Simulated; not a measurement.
```
CELL_PARAMETERS angstrom
      3.93647     0.00000     0.00000
      0.00000     3.93647     0.00000
      0.00000     0.00000    23.72884
ATOMIC_POSITIONS crystal
  Sr 0.00000 0.00000 0.00008
  O  0.50000 0.50000 0.00008
  Ti 0.50000 0.50000 0.08305
  O  0.50000 0.00000 0.08307
  O  0.00000 0.50000 0.08307
  Sr 0.00000 0.00000 0.16598
  O  0.50000 0.50000 0.16598
  Ti 0.50000 0.50000 0.24893
  O  0.50000 0.00000 0.24893
  O  0.00000 0.50000 0.24893
  Sr 0.00000 0.00000 0.33187
  O  0.50000 0.50000 0.33187
  Ti 0.50000 0.50000 0.41480
  O  0.50000 0.00000 0.41479
  O  0.00000 0.50000 0.41479
  Sr 0.00000 0.00000 0.49777
  O  0.50000 0.50000 0.49777
  Ti 0.50000 0.50000 0.58061
  O  0.50000 0.00000 0.57942
  O  0.00000 0.50000 0.57942
  Pb 0.00000 0.00000 0.66478
  O  0.50000 0.50000 0.66485
  Ti 0.50000 0.50000 0.74893
  O  0.50000 0.00000 0.74893
  O  0.00000 0.50000 0.74893
  Pb 0.00000 0.00000 0.83307
  O  0.50000 0.50000 0.83300
  Ti 0.50000 0.50000 0.91724
  O  0.50000 0.00000 0.91843
  O  0.00000 0.50000 0.91843
```

The numbers are results of PBE (plane waves to 420 eV, PAW), not measurements. Scalar-relativistic, without spin–orbit coupling; the runs are not spin-polarised; with elements this heavy it can move edges by tenths of an eV. Its k-point mesh 6×6×1, Fermi–Dirac width 0.01 eV.

Q: This cell holds two materials in layers. Name them, and give its gap.

A: A (001) superlattice of 4 unit cells of SrTiO3 and 2 of PbTiO3 (both in the cubic perovskite type), in-plane lattice that of SrTiO3; the cell holds Sr4O18Ti6Pb2 (PbTiO3 held in this type, which need not be the stable form; untilted and non-polar, as the cell's symmetry holds it, where a distortion can lie lower).
* **strain of bulk PbTiO3 held on this lattice, in plane and along the normal**: -0.76 %, then +0.65 %
* **PBE gap of the superlattice over the mesh and listed points off it**: 1.85 eV
